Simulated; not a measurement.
An input for Au-slab alone, frozen as in the stack:

Input:
```yaml
crystal:
  lattice:
    - [2.867253237, 0.0, 0.0]
    - [-1.433626618, 2.483114142, 0.0]
    - [0.0, 0.0, 36.303]
  atoms:
    - { symbol: Au, position: [0.333333333, 0.666666667, 0.555450585] }
    - { symbol: Au, position: [0.0, 0.0, 0.623627522] }
    - { symbol: Au, position: [0.666666667, 0.333333333, 0.690053738] }
    - { symbol: Au, position: [0.333333333, 0.666666667, 0.757820013] }
  symmetry: { detect: true }
basis:
  ecutwfc: 420
  ecutrho_ratio: 4
  xc_grid: 2
kpoints:
  mp_grid: { grid: [18, 18, 1] }
hamiltonian:
  xc: pbe
  dispersion: d3bj
  pseudopotentials: { kind: paw }
scf:
  n_extra_bands: 18
  occupations: { method: fermi_dirac, width: 0.05 }
output:
  forces: true
  eigenvalues: true
efield:
  axis: 3
  dipole_correction: true
```

All values below come from PBE+D3(BJ) (plane waves to 420 eV, PAW). No spin–orbit coupling. Its k-point mesh 18×18×1, Fermi–Dirac width 0.05 eV. A dipole correction is on.

Question: What does the end of the output print (band table and long remarks left out, numbers rounded to eight decimals)?

Answer: 
```
SCF converged after 7 iterations
Free energy (F): -52598.706772 eV
Harris-Foulkes:  -52598.706772 eV  (|F-HF|=5.10e-9)
Internal energy: -52598.694480 eV  (E = F + TS)
E sigma→0 (E₀):  -52598.700626 eV
Entropy (-TS):   -0.012293 eV (-3.073 meV/atom)
Fermi energy:    1.552249 eV
Dipole field:    D = 0.000239 V/Å  (p = 0.000341 e·Å, saw-weighted, corrected)
Work function:   Φ+ = 5.2345 eV   Φ− = 5.2432 eV
Levels:          The Fermi level and band energies are counted from a zero that moves with the ramp; work functions are not
--- Per-component energies (eV) ---
  E_band       = -2253.830393
  E_kinetic    = 2417.588110
  E_local      = -248090.300750  (includes V_loc(G=0)·N_el)
  E_nonlocal   = 297.231144
  E_hartree    = 122833.628651
  E_xc         = -910.332842
  E_vxc        = -1098.472760  (∫ρ·V_xc dr)
  E_paw        = -38827.248176  (= ΣΔE_a)
  E_vpaw       = -1447.104932  (= ΣTr[D̂ρ^β])
  E_aug_tail   = 0.005799  (compensation charges beyond the density's cutoff)
  E_efield     = 0.000000  (sawtooth field / dipole correction)
  E_vefield    = -0.000068  (∫n·V_field dr)
  E_ewald      = 109682.725810
  E_disp       = -1.992225  (pairwise vdW)
  E_smearing   = -0.012293  (= −TS)
  E_closure    = 0.000000  (closes the sum)
  Σ components = -52598.706772   (vs F -52598.706772, Δ=0.00e0)
--- Forces (eV/Å), atoms counted from 1 ---
  atom   1  Au    0.00000000     0.00000000     0.03440604
  atom   2  Au    0.00000000     0.00000000    -0.01304171
  atom   3  Au     0.00000000     0.00000000    -0.03102764
  atom   4  Au     0.00000000    0.00000000     0.00959423
  max |Σ_I F_I| component: 6.91e-5 eV/Å
```

Cost: roughly 22 core-seconds.
